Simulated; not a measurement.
As vacancy (broken-bond start) in zinc-blende BAs. Level of theory: PBE, PAW (plane waves to 420 eV).

Input file:

Input:
```yaml
crystal:
  lattice:
    - [9.618975, 0.0, 0.0]
    - [0.0, 0.0, -9.618975]
    - [0.0, 9.618975, 0.0]
  atoms:
    - { symbol: B, position: [0.0044399057, -0.0009022849, 0.0042873835] }
    - { symbol: B, position: [-0.0571253929, 0.3032676513, 0.1979570056] }
    - { symbol: B, position: [0.2533950891, -0.0048280872, 0.2520177913] }
    - { symbol: B, position: [0.2495079784, 0.245000851, 0.0036979672] }
    - { symbol: As, position: [0.1212205343, 0.3705752959, 0.1227536318] }
    - { symbol: As, position: [0.3735396379, 0.1203937395, 0.121055606] }
    - { symbol: As, position: [0.3804344752, 0.3731413667, 0.3725667924] }
    - { symbol: B, position: [0.0041253856, -0.0038980874, 0.4974125985] }
    - { symbol: B, position: [0.0060579495, 0.2508351105, 0.7512297869] }
    - { symbol: B, position: [0.2560631963, -0.0004271977, 0.7485986828] }
    - { symbol: B, position: [0.2548839825, 0.2509075437, 0.5037724816] }
    - { symbol: As, position: [0.1246973818, 0.1258692069, 0.8748316441] }
    - { symbol: As, position: [0.1299908062, 0.3753905429, 0.6212787277] }
    - { symbol: As, position: [0.3725823389, 0.1231717652, 0.6304516979] }
    - { symbol: As, position: [0.3750582588, 0.3749321183, 0.8740686354] }
    - { symbol: B, position: [0.0008132191, 0.4999722564, 0.0004618952] }
    - { symbol: B, position: [0.0041983494, 0.7456830062, 0.2483733578] }
    - { symbol: B, position: [0.2527475735, 0.5054419411, 0.2513208536] }
    - { symbol: B, position: [0.2495596372, 0.7491746969, -0.0000199384] }
    - { symbol: As, position: [0.1250700562, 0.6257520538, 0.3755522222] }
    - { symbol: As, position: [0.1289829849, 0.8765787328, 0.1204665717] }
    - { symbol: As, position: [0.3749928711, 0.6257416734, 0.1255703611] }
    - { symbol: As, position: [0.3752066371, 0.8809544505, 0.3768467156] }
    - { symbol: B, position: [0.0059344665, 0.4998060415, 0.5019112888] }
    - { symbol: B, position: [-0.0006113777, 0.749899754, 0.7507011492] }
    - { symbol: B, position: [0.2501528972, 0.4993567855, 0.7506620722] }
    - { symbol: B, position: [0.2501008921, 0.7522932692, 0.4942000625] }
    - { symbol: As, position: [0.1251949896, 0.6241731795, 0.8746078405] }
    - { symbol: As, position: [0.1263654283, 0.8808565274, 0.6266568736] }
    - { symbol: As, position: [0.3743499719, 0.624580054, 0.624474119] }
    - { symbol: As, position: [0.3753229741, 0.8755155825, 0.8742891523] }
    - { symbol: B, position: [0.4991089827, 0.0001667549, 0.0002317822] }
    - { symbol: B, position: [0.5010745382, 0.2526019772, 0.2444337068] }
    - { symbol: B, position: [0.750953692, -0.0011062167, 0.2439357363] }
    - { symbol: B, position: [0.7499390541, 0.2505278594, 0.0007701248] }
    - { symbol: As, position: [0.6255840941, 0.1251101587, 0.3742774066] }
    - { symbol: As, position: [0.6242400311, 0.3752975652, 0.1245424584] }
    - { symbol: As, position: [0.870664978, 0.124725021, 0.1294766627] }
    - { symbol: As, position: [0.8722037216, 0.3802807684, 0.3732103491] }
    - { symbol: B, position: [0.4947146064, -0.0032517432, 0.500631916] }
    - { symbol: B, position: [0.50041868, 0.2507341809, 0.750401407] }
    - { symbol: B, position: [0.750468933, -0.0007761183, 0.749769383] }
    - { symbol: B, position: [0.7557356096, 0.2475998072, 0.5005003939] }
    - { symbol: As, position: [0.6245323506, 0.1242255419, 0.8747613356] }
    - { symbol: As, position: [0.625600502, 0.3756963539, 0.6251730049] }
    - { symbol: As, position: [0.8752773437, 0.1248275362, 0.6187708849] }
    - { symbol: As, position: [0.8749851283, 0.375305345, 0.8758842994] }
    - { symbol: B, position: [0.5005515333, 0.5006080089, 0.0004489747] }
    - { symbol: B, position: [0.4991331292, 0.7502423587, 0.2497445799] }
    - { symbol: B, position: [0.7498647358, 0.4991561295, 0.2503808258] }
    - { symbol: B, position: [0.7493041303, 0.7498000566, 0.0005926467] }
    - { symbol: As, position: [0.6257237855, 0.6255451664, 0.3752331743] }
    - { symbol: As, position: [0.6248722553, 0.875539542, 0.1242463304] }
    - { symbol: As, position: [0.8747828832, 0.6259049815, 0.1249035069] }
    - { symbol: As, position: [0.8694115933, 0.8769932284, 0.3769249126] }
    - { symbol: B, position: [0.5009240966, 0.5001362803, 0.4999460069] }
    - { symbol: B, position: [0.5001746949, 0.7491200889, 0.7502658577] }
    - { symbol: B, position: [0.750649354, 0.4994030219, 0.7503120874] }
    - { symbol: B, position: [0.7491456141, 0.7498774249, 0.5003611678] }
    - { symbol: As, position: [0.6255812804, 0.6247494123, 0.875689029] }
    - { symbol: As, position: [0.6255768954, 0.8750412936, 0.6242645215] }
    - { symbol: As, position: [0.8743896005, 0.624390714, 0.6246371983] }
    - { symbol: As, position: [0.8746539863, 0.8755944116, 0.8756343434] }
  host:
    repeats: [2, 2, 2]
    atoms:
      - { symbol: B, position: [0.0, 0.0, 0.0] }
      - { symbol: B, position: [0.0, 0.5, 0.5] }
      - { symbol: B, position: [0.5, 0.0, 0.5] }
      - { symbol: B, position: [0.5, 0.5, 0.0] }
      - { symbol: As, position: [0.25, 0.25, 0.75] }
      - { symbol: As, position: [0.25, 0.75, 0.25] }
      - { symbol: As, position: [0.75, 0.25, 0.25] }
      - { symbol: As, position: [0.75, 0.75, 0.75] }
basis:
  ecutwfc: 420
  ecutrho_ratio: 4
  xc_grid: 2
kpoints:
  mp_grid: { grid: [2, 2, 2], shift: [0.5, 0.5, 0.5] }
hamiltonian:
  xc: pbe
  dispersion: none
  pseudopotentials: { kind: paw }
total_charge: 1
scf:
  n_extra_bands: 22
  occupations: { method: fermi_dirac, width: 0.01 }
relax:
  f_tol: 0.02
  max_steps: 90
checkpoint:
  write: qp1m0.run
  write_every: 1000
output:
  forces: true
  charged_corrections:
    epsilon: 9.86
    static_epsilon: 9.94
    defect_position: [0.125, 0.125, 0.375]
```

Log, shortened and rounded:

```
Relaxation: its limit of steps is 90 (relax.max_steps)
WARN dft: RAYON_NUM_THREADS=4 ignored (pool sized by the plan → 4); use --threads N
Pseudopotentials: kind: paw
Pseudopotential: B, paw, valence charge 3
Pseudopotential: As, paw, valence charge 15
Functional definition: PBE
Crystal: 63 atoms, lattice volume = 889.993 Å³
Basis set: ecut = 420 eV, 17365 PW (Γ), exchange–correlation on 144×144×144 points (8 copies of the dense FFT grid, shifted against one another)
Bands: 302, of which v1, the nominal top of the filled ones, is band 280 counted from 1 (279 counted from 0)
Symmetry: 1 space group operations
Space group: P1 (ITA 1), of the structure as read, at distance tolerance 9.6e-5 Å
k-points: 4 of 8 (time reversal used)
Initial density: superposition of atomic densities (neutral atoms scaled as one to the charged cell's electrons …
Initial wavefunctions: pseudopotential atomic-orbital guess
Eigensolver: davidson
Functional: x = pbe(κ = 0.804, μ = 0.219515), c = pbe(β = 0.066725)
SCF iter   1: F=—  HF=-155534.874708 eV  |F-HF|=—  |Δ(HF+E_count)|=         —  Δρ=6.72e-3  dr2=1.04e0  ethr=1.77e-3  ⟨swp⟩=6.0  Hψ=4836  notcnv=0
all-band conjugate gradients solve this SCF's bands
preconditioner: auto → Resta (q_TF=auto, 2.526 Å⁻¹)
SCF iter   2: F=—  HF=-155534.652182 eV  |F-HF|=—  |Δ(HF+E_count)|=   2.23e-1  Δρ=3.25e-3  dr2=1.50e-1  ethr=1.85e-4  ⟨swp⟩=3.0  Hψ=1674  notcnv=0  defer=52
SCF iter   3: F=—  HF=-155534.606603 eV  |F-HF|=—  |Δ(HF+E_count)|=   4.56e-2  Δρ=1.23e-3  dr2=1.76e-2  ethr=2.67e-5  ⟨swp⟩=3.0  Hψ=1538  notcnv=0  defer=52
SCF iter   4: F=—  HF=-155534.601657 eV  |F-HF|=—  |Δ(HF+E_count)|=   4.95e-3  Δρ=2.80e-4  dr2=1.42e-3  ethr=3.14e-6  ⟨swp⟩=2.0  Hψ=2228  notcnv=0  defer=52
SCF iter   5: F=—  HF=-155534.601703 eV  |F-HF|=—  |Δ(HF+E_count)|=   4.55e-5  Δρ=1.34e-4  dr2=2.56e-4  ethr=2.54e-7  ⟨swp⟩=2.0  Hψ=2328  notcnv=0  defer=52
SCF iter   6: F=—  HF=-155534.601776 eV  |F-HF|=—  |Δ(HF+E_count)|=   7.32e-5  Δρ=4.07e-5  dr2=3.09e-5  ethr=4.58e-8  ⟨swp⟩=2.0  Hψ=1651  notcnv=0  defer=52
SCF iter   7: F=-155534.601791 eV  HF=-155534.601790 eV  |F-HF|=7.18e-7  |Δ(HF+E_count)|=   1.47e-5  Δρ=1.14e-5  dr2=2.11e-6  ethr=1.79e-9  ⟨swp⟩=4.0  Hψ=3760  notcnv=0
SCF 1 converged in 7 iterations: F = -155534.601791 eV  dr2 = 2.11e-6
relax step   1: F+E_penalty+E_count = -155534.60179104 eV  Δ(F+E_penalty+E_count) = +0.000e0 eV  max|allowed force component| = 1.734e0 eV/Å  Δτ_max = 0.0000 Å  (7 SCF iters, dr2 threshold 1.00e-5 eV, accepted)
relax step   2: F+E_penalty+E_count = -155535.96309653 eV  Δ(F+E_penalty+E_count) = -1.361e0 eV  max|allowed force component| = 1.166e0 eV/Å  Δτ_max = 0.1972 Å  (5 SCF iters, dr2 threshold 1.00e-4 eV, accepted)
relax step   3: F+E_penalty+E_count = -155536.45619343 eV  Δ(F+E_penalty+E_count) = -4.931e-1 eV  max|allowed force component| = 6.655e-1 eV/Å  Δτ_max = 0.1907 Å  (5 SCF iters, dr2 threshold 8.49e-5 eV, accepted)
relax step   4: F+E_penalty+E_count = -155536.63632173 eV  Δ(F+E_penalty+E_count) = -1.801e-1 eV  max|allowed force component| = 2.540e-1 eV/Å  Δτ_max = 0.2000 Å  (5 SCF iters, dr2 threshold 1.00e-4 eV, accepted)
relax step   5: F+E_penalty+E_count = -155536.66223842 eV  Δ(F+E_penalty+E_count) = -2.592e-2 eV  max|allowed force component| = 6.063e-2 eV/Å  Δτ_max = 0.1540 Å  (6 SCF iters, dr2 threshold 9.39e-6 eV, accepted)
relax step   6: F+E_penalty+E_count = -155536.66809102 eV  Δ(F+E_penalty+E_count) = -5.853e-3 eV  max|allowed force component| = 2.634e-3 eV/Å  Δτ_max = 0.0273 Å  (6 SCF iters, accepted)
NSCF: frozen V_eff on 4 k-points
the band table was solved once a step of the walk had ended and its energy, with any forces and stress, was formed, with the checks that follow a solve (4034 …
SCF converged after 6 iterations
Free energy (F): -155536.668091 eV
Harris-Foulkes:  -155536.668091 eV  (|F-HF|=1.05e-8)
Internal energy: -155536.668091 eV  (E = F + TS)
E sigma→0 (E₀):  -155536.668091 eV
Fermi energy:    10.431956 eV
--- Per-component energies (eV) ---
  E_band       = -6867.818689
  E_kinetic    = 4703.489798
  E_local      = -55170.265542  (includes V_loc(G=0)·N_el)
  E_nonlocal   = -20377.222365
  E_hartree    = 30298.215723
  E_xc         = -3458.799625
  E_vxc        = -3649.301791  (∫ρ·V_xc dr)
  E_paw        = -59453.721758  (= ΣΔE_a)
  E_vpaw       = 7029.050950  (= ΣTr[D̂ρ^β])
  E_aug_tail   = 0.000174  (compensation charges beyond the density's cutoff)
  E_ewald      = -52078.364497
  E_smearing   = -0.000000  (= −TS)
  E_closure    = -0.000000  (closes the sum)
  E_deformation_potential = 16.645912  (in the stress; not in F)
  Σ components = -155536.668091   (vs F -155536.668091, Δ=0.00e0)
  [band-id]    e_kinetic+e_local+e_nonlocal+2·e_hartree+e_vxc+e_vpaw+e_augmentation_tail = -6867.817329   (vs E_band -6867.818689, Δ=1.36e-3)
--- Forces (eV/Å), atoms counted from 1 ---
  atom   1  B     -0.00019425    -0.00074359     0.00026142
  atom   2  B      0.00123970     0.00075133     0.00097447
  atom   3  B     -0.00018875     0.00029650    -0.00011383
  atom   4  B      0.00001465    -0.00059341    -0.00007521
  atom   5  As    -0.00263357    -0.00050540    -0.00067779
  atom   6  As     0.00046569    -0.00070601     0.00125283
  atom   7  As     0.00060770     0.00132901    -0.00068332
  atom   8  B      0.00011029    -0.00006682    -0.00039356
  atom   9  B     -0.00004372     0.00054693    -0.00021436
  atom  10  B      0.00046480     0.00044561     0.00038776
  atom  11  B     -0.00023107    -0.00023602     0.00001146
  atom  12  As    -0.00057288    -0.00011012    -0.00057530
  atom  13  As     0.00157993     0.00040381    -0.00065891
  atom  14  As     0.00083493     0.00079046    -0.00171027
  atom  15  As    -0.00069168    -0.00026277     0.00005325
  atom  16  B      0.00149608    -0.00007832     0.00015962
  atom  17  B     -0.00020982    -0.00014287     0.00035768
  atom  18  B      0.00029304    -0.00017172    -0.00077134
  atom  19  B     -0.00101411    -0.00005930     0.00031245
  atom  20  As    -0.00025032    -0.00053799     0.00006547
  atom  21  As     0.00122772    -0.00040765     0.00051623
  atom  22  As    -0.00021374     0.00005586    -0.00046107
  atom  23  As     0.00057639    -0.00184818     0.00095984
  atom  24  B      0.00017840     0.00011585    -0.00081664
  atom  25  B      0.00120360     0.00010621     0.00020450
  atom  26  B     -0.00130271    -0.00005320    -0.00010381
  atom  27  B      0.00036674     0.00049979     0.00054332
  atom  28  As     0.00016870    -0.00000115    -0.00017261
  atom  29  As    -0.00168289     0.00084252     0.00081740
  atom  30  As     0.00010276    -0.00007887    -0.00045418
  atom  31  As     0.00027124    -0.00039015     0.00035121
  atom  32  B      0.00012268     0.00008305    -0.00091416
  atom  33  B      0.00025189    -0.00006651    -0.00005324
  atom  34  B     -0.00075157    -0.00004741     0.00026323
  atom  35  B     -0.00013714    -0.00019283     0.00153855
  atom  36  As    -0.00022864    -0.00047120    -0.00074213
  atom  37  As     0.00020298     0.00105837     0.00060762
  atom  38  As    -0.00065549    -0.00028804    -0.00238263
  atom  39  As    -0.00065264    -0.00175637    -0.00054177
  atom  40  B      0.00072260     0.00042338     0.00053134
  atom  41  B      0.00029206     0.00026959     0.00125611
  atom  42  B      0.00003517    -0.00005955    -0.00129072
  atom  43  B     -0.00054881     0.00028732     0.00004616
  atom  44  As     0.00001683    -0.00016769     0.00021946
  atom  45  As    -0.00013523    -0.00063665     0.00015650
  atom  46  As    -0.00065481     0.00071704     0.00161135
  atom  47  As     0.00082899     0.00013358     0.00067800
  atom  48  B     -0.00013770     0.00018592     0.00036480
  atom  49  B      0.00023371     0.00168753     0.00009578
  atom  50  B     -0.00007162     0.00138109    -0.00039252
  atom  51  B      0.00038186     0.00018618    -0.00020923
  atom  52  As    -0.00040655     0.00010182     0.00010918
  atom  53  As    -0.00046803    -0.00027444    -0.00022669
  atom  54  As     0.00099846     0.00061138     0.00028405
  atom  55  As    -0.00027774     0.00098879     0.00050892
  atom  56  B      0.00012500    -0.00105168    -0.00020952
  atom  57  B     -0.00031762    -0.00028431    -0.00031137
  atom  58  B      0.00022200    -0.00016940     0.00033989
  atom  59  B     -0.00030594    -0.00121508     0.00007555
  atom  60  As    -0.00025878    -0.00019268    -0.00071210
  atom  61  As    -0.00030699     0.00025031     0.00045743
  atom  62  As    -0.00018655    -0.00021002    -0.00029251
  atom  63  As     0.00009285    -0.00047630    -0.00021493
  max |Σ_I F_I| component: 4.46e-6 eV/Å
--- Charged-cell corrections in eV (Makov–Payne, q = +1.000 e, ε = 9.940) ---
  F (periodic)     = -155536.668091  (uncorrected; the corrections below are reported, never added to it)
  E_corr1          = +0.213654  (monopole, q²α_M/2εL)
  F Makov-Payne    = -155536.454437  (F + E_corr1; no measured alignment; for a localised charge, not one spread in a band: unchecked)
  no potential alignment in this run, which stands beside a crystal …
--- Band table (eV) ---
--- Relaxed structure (6 steps of the walk, 6 accepted, 0 SCFs on fresh bases) ---
  F+E_penalty+E_count = -155536.66809102 eV   max|allowed force component| = 2.634e-3 eV/Å
  atoms:
    - { symbol: B, position: [-4.62393e-05, 0.000991, -0.001491] }
    - { symbol: B, position: [-0.010353, 0.260840, 0.238931] }
    - { symbol: B, position: [0.259766, -0.009277, 0.238968] }
    - { symbol: B, position: [0.249502, 0.250537, -0.001493] }
    - { symbol: As, position: [0.126430, 0.374739, 0.125031] }
    - { symbol: As, position: [0.373695, 0.127465, 0.125044] }
    - { symbol: As, position: [0.373692, 0.374728, 0.372309] }
    - { symbol: B, position: [-0.010315, -0.009277, 0.509049] }
    - { symbol: B, position: [-5.08608e-05, 0.250537, 0.749513] }
    - { symbol: B, position: [0.249494, 0.000993, 0.749509] }
    - { symbol: B, position: [0.259763, 0.260802, 0.509050] }
    - { symbol: As, position: [0.124727, 0.125762, 0.874010] }
    - { symbol: As, position: [0.123021, 0.374729, 0.622978] }
    - { symbol: As, position: [0.373689, 0.124063, 0.622974] }
    - { symbol: As, position: [0.374612, 0.375650, 0.873846] }
    - { symbol: B, position: [-0.000788, 0.500899, -0.001123] }
    - { symbol: B, position: [-5.07222e-05, 0.750260, 0.249236] }
    - { symbol: B, position: [0.249496, 0.501263, 0.249238] }
    - { symbol: B, position: [0.250226, 0.750640, -0.001119] }
    - { symbol: As, position: [0.124723, 0.625762, 0.374012] }
    - { symbol: As, position: [0.123024, 0.876795, 0.125043] }
    - { symbol: As, position: [0.374606, 0.625924, 0.124122] }
    - { symbol: As, position: [0.373692, 0.876799, 0.375709] }
    - { symbol: B, position: [-5.1763e-05, 0.501262, 0.498782] }
    - { symbol: B, position: [-0.000782, 0.750642, 0.749133] }
    - { symbol: B, position: [0.250228, 0.500890, 0.749136] }
    - { symbol: B, position: [0.249495, 0.750264, 0.498779] }
    - { symbol: As, position: [0.124721, 0.625767, 0.874005] }
    - { symbol: As, position: [0.126426, 0.876799, 0.622974] }
    - { symbol: As, position: [0.374607, 0.625601, 0.623893] }
    - { symbol: As, position: [0.374607, 0.875883, 0.874172] }
    - { symbol: B, position: [0.499851, 0.000264, -0.001119] }
    - { symbol: B, position: [0.500230, 0.250538, 0.249234] }
    - { symbol: B, position: [0.749226, 0.000991, 0.249236] }
    - { symbol: B, position: [0.749592, 0.251276, -0.001124] }
    - { symbol: As, position: [0.624728, 0.125762, 0.374010] }
    - { symbol: As, position: [0.624880, 0.375655, 0.124114] }
    - { symbol: As, position: [0.875749, 0.124060, 0.125030] }
    - { symbol: As, position: [0.875747, 0.374740, 0.375707] }
    - { symbol: B, position: [0.500223, 0.000995, 0.498779] }
    - { symbol: B, position: [0.499847, 0.251271, 0.749130] }
    - { symbol: B, position: [0.749597, 0.000262, 0.749135] }
    - { symbol: B, position: [0.749223, 0.250539, 0.498780] }
    - { symbol: As, position: [0.624721, 0.125769, 0.874005] }
    - { symbol: As, position: [0.624562, 0.375652, 0.623894] }
    - { symbol: As, position: [0.875758, 0.127467, 0.622975] }
    - { symbol: As, position: [0.874832, 0.375657, 0.874166] }
    - { symbol: B, position: [0.499768, 0.500817, -0.001043] }
    - { symbol: B, position: [0.499847, 0.750640, 0.248498] }
    - { symbol: B, position: [0.749590, 0.500895, 0.248496] }
    - { symbol: B, position: [0.749670, 0.750720, -0.001043] }
    - { symbol: As, position: [0.624723, 0.625768, 0.374005] }
    - { symbol: As, position: [0.624563, 0.875881, 0.124123] }
    - { symbol: As, position: [0.874829, 0.625609, 0.124118] }
    - { symbol: As, position: [0.875757, 0.876795, 0.372311] }
    - { symbol: B, position: [0.499850, 0.500891, 0.499511] }
    - { symbol: B, position: [0.499771, 0.750718, 0.749056] }
    - { symbol: B, position: [0.749673, 0.500817, 0.749054] }
    - { symbol: B, position: [0.749598, 0.750639, 0.499514] }
    - { symbol: As, position: [0.624722, 0.625764, 0.874007] }
    - { symbol: As, position: [0.624886, 0.875884, 0.623891] }
    - { symbol: As, position: [0.874840, 0.625926, 0.623894] }
    - { symbol: As, position: [0.874838, 0.875880, 0.873848] }
```
